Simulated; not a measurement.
Tetragonal perovskite PbTiO3, treated with PBEsol (plane waves, PAW).

Settings: plane-wave cutoff 520 eV, 8×8×8 k mesh, perturbation theory, force constants from a 4×4×4 q mesh, no spin polarisation, scalar-relativistic PAW data made under PBE.

Computed at the level's own relaxed cell. Harmonic vibrational thermodynamics at fixed volume:

```json
[
 {"T (K)": "0", "S_vib (J/K per mol of atoms)": "0.00", "C_V (J/K per mol of atoms)": "0.00", "F_vib (eV/atom)": "0.0560"},
 {"T (K)": "500", "S_vib (J/K per mol of atoms)": "…", "C_V (J/K per mol of atoms)": "…", "F_vib (eV/atom)": "…"},
 {"T (K)": "600", "S_vib (J/K per mol of atoms)": "…", "C_V (J/K per mol of atoms)": "…", "F_vib (eV/atom)": "…"},
 {"T (K)": "700", "S_vib (J/K per mol of atoms)": "…", "C_V (J/K per mol of atoms)": "…", "F_vib (eV/atom)": "…"},
 {"T (K)": "800", "S_vib (J/K per mol of atoms)": "…", "C_V (J/K per mol of atoms)": "…", "F_vib (eV/atom)": "…"},
 {"T (K)": "900", "S_vib (J/K per mol of atoms)": "…", "C_V (J/K per mol of atoms)": "…", "F_vib (eV/atom)": "…"},
 {"T (K)": "1000", "S_vib (J/K per mol of atoms)": "…", "C_V (J/K per mol of atoms)": "…", "F_vib (eV/atom)": "…"}
]
```

Question: What belongs in the gaps?

Answer: 
- 500, S_vib (J/K per mol of atoms): 36.13
- 500, C_V (J/K per mol of atoms): 22.95
- 500, F_vib (eV/atom): -0.0469
- 600, S_vib (J/K per mol of atoms): 40.37
- 600, C_V (J/K per mol of atoms): 23.50
- 600, F_vib (eV/atom): -0.0866
- 700, S_vib (J/K per mol of atoms): 44.02
- 700, C_V (J/K per mol of atoms): 23.86
- 700, F_vib (eV/atom): -0.1303
- 800, S_vib (J/K per mol of atoms): 47.22
- 800, C_V (J/K per mol of atoms): 24.10
- 800, F_vib (eV/atom): -0.1777
- 900, S_vib (J/K per mol of atoms): 50.07
- 900, C_V (J/K per mol of atoms): 24.27
- 900, F_vib (eV/atom): -0.2281
- 1000, S_vib (J/K per mol of atoms): 52.64
- 1000, C_V (J/K per mol of atoms): 24.39
- 1000, F_vib (eV/atom): -0.2814

The crystal is taken as a harmonic solid at every temperature: melting, phase changes and thermal expansion are not seen.
